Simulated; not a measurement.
We look at the energy of configuration A over configuration B. The value is E(A) − E(B).

Cell A: a slab of Rh (fcc, Fm-3m) cut along (111), 14 atoms, hexagonal cell of 5.42 Å (25.4 Å²), symmetry P3m1, 5.7 Å thick under 16 Å of vacuum, in-plane vectors held at the crystal's; planes from bottom to top: Rh4 × 3 | O2, its two faces unlike (dipole correction applied); added, foreign or displaced atoms, above the top plane: O bound to 3 Rh at 2.00 Å; O bound to 3 Rh at 2.02 Å; spin state with PBE: run without spin, k-point mesh 10×10×1.
```yaml
crystal:
  lattice:
    - [5.41940, 0.00000, 0.00000]
    - [2.70970, 4.69334, 0.00000]
    - [0.00000, 0.00000, 21.69284]
  atoms:
    - { symbol: Rh, position: [0.16667, 0.16667, 0.36974] }
    - { symbol: Rh, position: [0.66569, 0.16862, 0.36982] }
    - { symbol: Rh, position: [0.16862, 0.66569, 0.36982] }
    - { symbol: Rh, position: [0.66569, 0.66569, 0.36982] }
    - { symbol: Rh, position: [0.83498, 0.33251, 0.46918] }
    - { symbol: Rh, position: [0.33251, 0.33251, 0.46918] }
    - { symbol: Rh, position: [0.83333, 0.83333, 0.47013] }
    - { symbol: Rh, position: [0.33251, 0.83498, 0.46918] }
    - { symbol: Rh, position: [0.00118, 0.00118, 0.57448] }
    - { symbol: Rh, position: [0.49764, 0.00118, 0.57448] }
    - { symbol: Rh, position: [0.00118, 0.49764, 0.57448] }
    - { symbol: Rh, position: [0.50000, 0.50000, 0.56628] }
    - { symbol: O, position: [0.83333, 0.83333, 0.63136] }
    - { symbol: O, position: [0.16667, 0.16667, 0.63379] }
```

Cell B: a slab of Rh (fcc, Fm-3m) cut along (111), 14 atoms, hexagonal cell of 5.42 Å (25.4 Å²), symmetry Cm, 6.3 Å thick under 16 Å of vacuum, in-plane vectors held at the crystal's; planes from bottom to top: Rh4 × 3 | O2, its two faces unlike (dipole correction applied); added, foreign or displaced atoms, above the top plane: O2 lying flat across two Rh, each O bound to its own Rh at 1.97 Å; spin state with PBE: run without spin, k-point mesh 10×10×1.
```yaml
crystal:
  lattice:
    - [5.41940, 0.00000, 0.00000]
    - [2.70970, 4.69334, 0.00000]
    - [0.00000, 0.00000, 22.28763]
  atoms:
    - { symbol: Rh, position: [0.16577, 0.16846, 0.36054] }
    - { symbol: Rh, position: [0.66759, 0.16483, 0.36136] }
    - { symbol: Rh, position: [0.16640, 0.66770, 0.36035] }
    - { symbol: Rh, position: [0.66590, 0.66770, 0.36035] }
    - { symbol: Rh, position: [0.83577, 0.32936, 0.45765] }
    - { symbol: Rh, position: [0.33487, 0.32936, 0.45765] }
    - { symbol: Rh, position: [0.83133, 0.83734, 0.45969] }
    - { symbol: Rh, position: [0.33437, 0.83125, 0.45619] }
    - { symbol: Rh, position: [0.00358, 0.00541, 0.55853] }
    - { symbol: Rh, position: [0.49101, 0.00541, 0.55853] }
    - { symbol: Rh, position: [0.99514, 0.50972, 0.55290] }
    - { symbol: Rh, position: [0.50168, 0.49664, 0.55240] }
    - { symbol: O, position: [0.12719, 0.99341, 0.64227] }
    - { symbol: O, position: [0.37939, 0.99341, 0.64227] }
```

All numbers come from an electronic-structure code, plane waves with PAW, its PAW set soft_1, cutoff 420 eV, 500 eV for r2SCAN. The structures are at rest with PBE, within the held lattices; other levels are single points on them. Neutral cells; Fermi-Dirac smearing of at most 0.10 eV in the solids, energies taken to zero width. The lattices are those relaxed with PBE, so at other levels the solids can be strained, which adds to the spread. A dispersion term (D3(BJ), or D4 for r2SCAN) was computed beside these levels and is taken off wherever the name lacks it. Nuclei at rest; no vibrational terms. Cells are local rest points, mostly with their start's symmetry. No Hubbard U is applied. Values are for these cell sizes. Cell A has symmetry P3m1 and got no random move, so less symmetric positions, which may lie lower, weren't tried. Cell B has symmetry Cm and got no random move, so less symmetric positions, which may lie lower, weren't tried.

**Question.** What is the computed value (PBE)?

**Answer.** -1.82 eV for A less B, so A lies lower.

**Question.** What do the other levels give, and how wide is the spread?

**Answer.** 
| Level | value (eV) | less PBE |
|---|---|---|
| r2SCAN | -2.06 | -0.24 |

The levels span 0.24 eV, from r2SCAN (-2.06) to PBE (-1.82).
